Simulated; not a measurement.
Migration barriers of interstitials in oxides: PBE bands (plane waves to 420 eV, PAW, climbing-image NEB) beside r2SCAN single points (500 eV) at the PBE geometries. Forward barriers of single hops from the lowest site run, static nuclei, no finite-size correction. The rows are a random draw from the bands that converged and passed our checks of state and shape. Saddle orders were checked for a part of the study's bands only and are not shown. Charge states are imposed.

| Defect | Route | Hop (Å), direction in the unit cell | End over start, densest mesh run (eV) | Cell and PBE mesh | r2SCAN k-points | PBE (eV) |
|---|---|---|---|---|---|---|
| interstitial Li in ferroelectric LiNbO3, charge +1 | Li moves farthest | 3.09 along (-0.33, 0.34, -0.05) | 0.00 | 120 sites, Γ | same mesh | 0.97 |
| interstitial Li in tetragonal SrTiO3, charge +1 | Li moves farthest | 2.82 along (0.51, 0.00, -0.01) | 0.00 | 80 sites, one k-point at (0.250, 0.250, 0.250) | same mesh | 0.67 |
| interstitial Al in corundum, charge +3 | Al moves farthest | 1.13 along (0.00, 0.00, -0.09) | 0.96 | 120 sites, Γ | same mesh | 0.99 |
| interstitial O in rutile TiO2, charge -2 | O moves farthest | 2.21 along (0.34, -0.34, 0.00) | 0.00 | 72 sites, one k-point at (0.250, 0.250, 0.250) | same mesh | 1.07 |
| interstitial Cu in anatase TiO2, charge +1 | Cu moves farthest | 3.08 along (0.00, 0.50, 0.25) | 0.00 | 108 sites, Γ | same mesh | 0.61 |
| interstitial F in rutile SnO2, charge -1 | F moves farthest | 1.50 along (0.00, 0.00, -0.46) | 0.00 | 72 sites, one k-point at (0.250, 0.250, 0.250) | same mesh | 0.09 |
| interstitial Mg in wurtzite ZnO, charge +2 | Mg moves farthest | 2.64 along (0.00, 0.00, 0.50) | 0.00 | 72 sites, one k-point at (0.125, 0.250, 0.250) | same mesh | 1.16 |
| interstitial O in wurtzite ZnO, charge 0 | O moves farthest | 1.20 along (-0.13, 0.08, 0.20) | 0.00 | 72 sites, one k-point at (0.125, 0.250, 0.250) | same mesh | 0.27 |

**Question.** What does r2SCAN give for each row, and how does it differ from PBE over these rows?

**Answer.** In the order of the rows: 0.97, 0.81, 1.02, 0.98, 0.63, 0.07, 1.14, 0.29 eV. Against PBE it lies higher in 2 of 8 rows and lower in 1 (differences over 0.03 eV). The mean difference is +0.01 eV (median +0.01) and the mean size 0.04 eV; the largest, +0.14 eV, is in row 2.
